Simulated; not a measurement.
Ga vacancy + O on the N site in wurtzite GaN (start: the Ga site; N 1.98 Å away, along c; 192-site cell, 2×2×2 shifted sampling). Method: PBE, PAW (plane waves to 420 eV). Total energies of the localised charge states, counted from that of charge 0, and their image corrections (point charge with alignment); the host's valence-band maximum lies at 9.261 eV on the cells' energy zero and its gap is 1.71 eV.

| charge | moment (μB) | E − E(first) (eV) | correction (eV) |
|---|---|---|---|
| 0 | 2.0 | 0.000 | 0.001 |
| −1 | 1.0 | 9.747 | 0.261 |
| −2 | not spin-polarised | 19.775 | 0.778 |

**Question.** Derive the transition levels above the valence-band maximum and say which of them are thermodynamic.

**Answer.** A level is the Fermi energy at which two charges have equal formation energy: ε(q/q′) = [E(q′) + corr(q′) − E(q) − corr(q)] / (q − q′) − E_VBM.
ε(0/−1) = [(9.747 + 0.261) − (0.000 + 0.001)] / 1 − 9.261 = 0.75 eV
ε(−1/−2) = [(19.775 + 0.778) − (9.747 + 0.261)] / 1 − 9.261 = 1.29 eV
Thermodynamic levels at least 0.1 eV inside the gap: (0/−1) at 0.75 eV; (−1/−2) at 1.29 eV. They hold to tenths of an eV in this cell. Charges with a result: +1, 0, −1, −2. Others weren't obtained, and one of them could lie lower, also by skipping a charge. At charge +1 the carrier sat in host band states, shallow at most. The geometries come from one start. Flagged in the runs: a host whose relaxation on this sampling wasn't shown to rest, host ions not shown at rest.
